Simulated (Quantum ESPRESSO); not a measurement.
Output of a Quantum ESPRESSO run (abridged):

```
     Message from routine setup:
     using ibrav=0 with symmetry is DISCOURAGED, use correct ibrav instead
     G-vector sticks info
     --------------------
     sticks:   dense  smooth     PW     G-vecs:    dense   smooth      PW
     Sum        1369     673    211                33487    11791    2109

     bravais-lattice index     =            0
     lattice parameter (alat)  =       7.8797  a.u.
     unit-cell volume          =     345.9492 (a.u.)^3
     number of atoms/cell      =            4
     number of atomic types    =            2
     number of electrons       =        25.00
     number of Kohn-Sham states=           17
     kinetic-energy cutoff     =      40.0000  Ry
     charge density cutoff     =     320.0000  Ry
     scf convergence threshold =      1.0E-09
     mixing beta               =       0.4000
     number of iterations used =            8  plain     mixing
     Exchange-correlation= PBESOL
                           (   1   4  10   8   0   0   0)

     crystal axes: (cart. coord. in units of alat)
               a(1) = (   0.000000   0.707107   0.707107 )
               a(2) = (   0.707107   0.000000   0.707107 )
               a(3) = (   0.707107   0.707107   0.000000 )

     reciprocal axes: (cart. coord. in units 2 pi/alat)
               b(1) = ( -0.707107  0.707107  0.707107 )
               b(2) = (  0.707107 -0.707107  0.707107 )
               b(3) = (  0.707107  0.707107 -0.707107 )

     ./li_pbe_v1.4.uspp.F.UPF
     Pseudo is Ultrasoft, Zval =  3.0
     Using radial grid of  751 points,  5 beta functions with:
     Q(r) pseudized with 10 coefficients,  rinner =    1.150   1.150   1.150

     ./pt_pbe_v1.4.uspp.F.UPF
     Pseudo is Ultrasoft + core correction, Zval = 16.0
     Using radial grid of  985 points,  6 beta functions with:
     Q(r) pseudized with  8 coefficients,  rinner =    1.300   1.300   1.300
                                                       1.300   1.300

     atomic species   valence    mass     pseudopotential
     Li                3.00     6.94000     Li( 1.00)
     Pt               16.00   195.08400     Pt( 1.00)

     48 Sym. Ops., with inversion, found

   Cartesian axes

     site n.     atom                  positions (alat units)
         1        Li     tau(   1) = (   0.3535534   0.3535534   0.3535534  )
         2        Li     tau(   2) = (   1.0606602   1.0606602   1.0606602  )
         3        Li     tau(   3) = (   0.7071068   0.7071068   0.7071068  )
         4        Pt     tau(   4) = (   0.0000000   0.0000000   0.0000000  )

     number of k points=    44  Methfessel-Paxton smearing, width (Ry)=  0.0147
                       cart. coord. in units 2pi/alat
        k(    1) = (   0.0505076   0.0505076   0.0505076), wk =   0.0116618
        k(    2) = (   0.1515229   0.1515229  -0.0505076), wk =   0.0349854
        k(    3) = (   0.2525381   0.2525381  -0.1515229), wk =   0.0349854
   [... 41 lines left out ...]

     Dense  grid:    33487 G-vectors     FFT dimensions: (  45,  45,  45)

     Smooth grid:    11791 G-vectors     FFT dimensions: (  32,  32,  32)

     Initial potential from superposition of free atoms

     starting charge      23.1478, renormalised to      25.0000

     negative rho (up, down):  2.002E-01 0.000E+00

     Self-consistent Calculation

     iteration #  1     ecut=    40.00 Ry     beta= 0.40
     Davidson diagonalization with overlap
     ethr =  1.00E-02,  avg # of iterations =  2.1

     negative rho (up, down):  1.747E-01 0.000E+00

     total energy              =    -249.15344534 Ry
     estimated scf accuracy    <      12.08137367 Ry

     iteration #  2     ecut=    40.00 Ry     beta= 0.40
     Davidson diagonalization with overlap
     ethr =  1.00E-02,  avg # of iterations =  4.2

     negative rho (up, down):  1.786E-01 0.000E+00

     total energy              =    -253.38872661 Ry
     estimated scf accuracy    <       3.28435764 Ry

     iteration #  3     ecut=    40.00 Ry     beta= 0.40
     Davidson diagonalization with overlap
     ethr =  1.00E-02,  avg # of iterations =  2.0

     negative rho (up, down):  1.777E-01 0.000E+00

     total energy              =    -253.48670895 Ry
     estimated scf accuracy    <       0.44702299 Ry

   [... 11 blocks of this kind left out ...]

     iteration # 15     ecut=    40.00 Ry     beta= 0.40
     Davidson diagonalization with overlap
     ethr =  1.00E-10,  avg # of iterations =  1.0

     negative rho (up, down):  1.736E-01 0.000E+00

     total energy              =    -253.54258808 Ry
     estimated scf accuracy    <       0.00000001 Ry

     iteration # 16     ecut=    40.00 Ry     beta= 0.40
     Davidson diagonalization with overlap
     ethr =  4.01E-11,  avg # of iterations =  2.0

     negative rho (up, down):  1.736E-01 0.000E+00

     End of self-consistent calculation

          k = 0.0505 0.0505 0.0505 (  1462 PWs)   bands (ev):

   -43.5965 -43.5963 -43.5963 -37.0607 -36.3617 -36.3338   2.4586   5.1495
     5.1657   5.1657   5.8753   5.8753  12.7489  13.2103  13.2103  15.8715
    15.9417

          k = 0.1515 0.1515-0.0505 (  1469 PWs)   bands (ev):

   -43.5973 -43.5965 -43.5963 -37.0595 -36.3599 -36.3359   2.7253   5.1748
     5.2322   5.2631   5.7510   5.9021  11.2787  12.2449  13.8427  15.0568
    15.5470

   [... 42 blocks of this kind left out ...]

     the Fermi energy is     8.1208 ev

!    total energy              =    -253.54258808 Ry
     estimated scf accuracy    <          8.5E-10 Ry
     smearing contrib. (-TS)   =      -0.00033083 Ry
     internal energy E=F+TS    =    -253.54225726 Ry

     The total energy is F=E-TS. E is the sum of the following terms:
     one-electron contribution =     -97.45067907 Ry
     hartree contribution      =      54.50610112 Ry
     xc contribution           =     -66.60542073 Ry
     ewald contribution        =    -143.99225857 Ry

     convergence has been achieved in  16 iterations

     negative rho (up, down):  1.736E-01 0.000E+00

     Forces acting on atoms (cartesian axes, Ry/au):

     atom    1 type  1   force =     0.00000000    0.00000000    0.00000000
   [... zero for the other atoms too ...]

     Total force =     0.000000     Total SCF correction =     0.000000

     negative rho (up, down):  1.736E-01 0.000E+00
          total   stress  (Ry/bohr**3)                   (kbar)     P=       27.52
   0.00018705  -0.00000000  -0.00000000           27.52       -0.00       -0.00
  -0.00000000   0.00018705   0.00000000           -0.00       27.52        0.00
   0.00000000   0.00000000   0.00018705            0.00        0.00       27.52

   JOB DONE.
```

**Question.** Write an input that gives this output.

**Answer.** Other spellings and defaults could give the same log, and not every line can be read from it. The input that was run (DFT, PBEsol, plane waves, SSSP 1.1.2 efficiency (PBE) pseudopotentials):

```fortran
&control
   calculation = 'scf',
   prefix = 'run',
   outdir = './out',
   pseudo_dir = './',
   tprnfor = .true.,
   tstress = .true.,
/
&system
   ibrav = 0,
   nat = 4,
   ntyp = 2,
   ecutwfc = 40,
   ecutrho = 320,
   occupations = 'smearing',
   smearing = 'methfessel-paxton',
   degauss = 0.0147,
   input_dft = 'pbesol',
/
&electrons
   conv_thr = 1.0d-9,
   mixing_beta = 0.4,
/
ATOMIC_SPECIES
Li     6.9400  li_pbe_v1.4.uspp.F.UPF
Pt   195.0840  pt_pbe_v1.4.uspp.F.UPF
CELL_PARAMETERS angstrom
   0.000000000     2.948460000     2.948460000
   2.948460000     0.000000000     2.948460000
   2.948460000     2.948460000     0.000000000
ATOMIC_POSITIONS bohr
Li    2.785890945    2.785890945    2.785890945
Li    8.357672834    8.357672834    8.357672834
Li    5.571781889    5.571781889    5.571781889
Pt    0.000000000    0.000000000    0.000000000
K_POINTS automatic
7 7 7  1 1 1
```

The starting cell comes from a database of computed structures (which also holds hypothetical and non-ambient phases and stackings), without a prior relaxation at this level. Its lattice was rescaled by a random factor within 2.5 % of one. Spin polarisation is off.
